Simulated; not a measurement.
# Cu2ZnSnSe4 (I-4, No. 82; kesterite; start mp-1078918): equilibrium volume per atom by level of theory

No measured value is used here.

```csv
level (code),value (Å³/atom)
LDA,21.91
PBE,23.93
PBEsol,[?]
PBE-D3(BJ),22.91
PBE-D4,22.92
```

What belongs in the gaps?


- PBEsol, value (Å³/atom): 22.65

LDA, PBE, PBEsol, PBE-D3(BJ), PBE-D4: the relaxation could not lower the start's symmetry, so the cell can be a saddle point above a distorted one. The program's density-functional and Hartree–Fock values are scalar-relativistic unless marked +SOC, with PAW data made under PBE.

A start named mp-… is a Materials Project structure.
